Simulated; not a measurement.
# HfSiO4 (I4₁/amd, No. 141; start COD 9000852): properties by level of theory

```json
[
 {"level (code)": "LDA", "equilibrium lattice constant a (Å)": "6.523", "lattice parameter c (Å)": "5.922", "band gap (eV)": "5.26"},
 {"level (code)": "PBE", "equilibrium lattice constant a (Å)": "6.646", "lattice parameter c (Å)": "6.014", "band gap (eV)": "5.45"},
 {"level (code)": "PBEsol", "equilibrium lattice constant a (Å)": "6.583", "lattice parameter c (Å)": "5.966", "band gap (eV)": "5.35"},
 {"level (code)": "r²SCAN", "equilibrium lattice constant a (Å)": "6.582", "lattice parameter c (Å)": "5.971", "band gap (eV)": "6.02"},
 {"level (code)": "r²SCAN+rVV10", "equilibrium lattice constant a (Å)": "6.565", "lattice parameter c (Å)": "5.966", "band gap (eV)": "6.02"}
]
```

Computed values are for a static lattice. Levels without +SOC have no spin–orbit coupling; where heavier elements are present it shifts gaps, mostly down, and can invert bands.  r²SCAN+rVV10: the relaxation could not lower the start's symmetry, so the cell can be a saddle point above a distorted one. Band gaps are at the measured cell, but for r²SCAN+rVV10 at the level's own equilibrium cell; the lattice parameters are each level's own relaxed ones. Cutoffs differ between the levels. The program's density-functional and Hartree–Fock values are scalar-relativistic unless marked +SOC, with PAW data made under PBE.

Caveats: the relaxation could not lower the start's symmetry, so the cell can be a saddle point above a distorted one (LDA, PBE, PBEsol, r²SCAN, r²SCAN+rVV10). The program's density-functional and Hartree–Fock values are scalar-relativistic unless marked +SOC, with PAW data made under PBE.

Static lattice: no zero-point or thermal effects.

The program is a first-principles code.
